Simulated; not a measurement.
Consider SrTe in the rock salt structure (space group Fm-3m, No. 225; a = 6.607 Å). Axes: x, y, z lie along the cube axes.

All numbers come from an electronic-structure code, PBEsol, PAW, cutoff 420 eV, without spin-orbit coupling.

Now apply this change: uniaxial strain ε_zz = +3.00 %, all other strain components held at zero; the atoms relax in the strained cell.

Q: Predict the stress tensor and what it implies for the stiffness.

A: Stress of the strained cell less that of the base (GPa, compression positive):
```
  -0.30    0.00    0.00
   0.00   -0.30    0.00
   0.00    0.00   -2.13
```

Then −Δσ_ii/ε with ε = 0.0300 gives secant stiffness values (nonlinear terms included at this strain): C33 ≈ 71 GPa, C13 ≈ 10 GPa and C23 ≈ 10 GPa.

As a check, the harmonic strain energy −½ V₀ Δσ:ε is 7.2 meV/atom; the computed energy rise is 7.7 meV/atom.

Stability against distortions was not tested.
